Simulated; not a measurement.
A computed series for Mg: response to strain

Take Mg in the hcp (Mg type) structure (space group P6_3/mmc, No. 194; a = 3.195 Å, c = 5.197 Å; relaxed with 0.1 eV smearing) as the base. Axes: x lies along a and z along c of the hexagonal cell.

Strains are applied to the cell and any free atomic positions relax.

Calculations: PBE (PAW, spin-orbit coupling left out).

Candidates:
(a) uniaxial strain ε_zz = −2.50 %
(b) uniaxial strain ε_zz = +0.50 %
(c) uniaxial strain ε_zz = +2.00 %

Notes on the quantities. energy relative to the base: free energy F.

Q: Order them by energy relative to the base, lowest first.

A: (b) uniaxial strain ε_zz = +0.50 % (+0.1 meV/atom), (c) uniaxial strain ε_zz = +2.00 % (+1.8 meV/atom), (a) uniaxial strain ε_zz = −2.50 % (+3.1 meV/atom)

Whether these cells are dynamically stable was not tested.
